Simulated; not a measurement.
# A computed series for KNbO3: response to strain

The reference is KNbO₃ in the cubic perovskite structure (space group Pm-3m, No. 221; a = 3.9865 Å). Axes: x, y, z lie along the cube axes.

Strains are applied to the cell and any free atomic positions relax; under biaxial strain the out-of-plane vector relaxes too.

Levels (PAW): PBEsol (420 eV, spin-orbit coupling left out); r2SCAN (500 eV, spin-orbit coupling left out); HSE06 (420 eV, spin-orbit coupling left out).

Band gaps by level, all at the geometries relaxed with PBEsol:

| case | PBEsol | r2SCAN | HSE06 |
|---|---|---|---|
| base | 1.53 eV | 1.97 eV | 2.85 eV |
| biaxial strain +0.80 %, plane normal [111], relaxed out of plane | 1.48 eV | 1.91 eV | – |
| uniaxial strain ε_yy = +4.33 % | 1.41 eV | 1.82 eV | 2.68 eV |
| tensor shear ε_yz = +3.64 % | 1.36 eV | 1.79 eV | 2.67 eV |

Single points use the geometry relaxed with PBEsol. The hybrid gap comes from the SCF mesh plus the semilocal run's edge points and a few special points and is an upper bound. Whether these cells are dynamically stable was not tested. Many cubic perovskites are stable only at high temperature; tilts and polar distortions were not tested. This is not the structure that KNbO3 has at room temperature and ambient pressure.
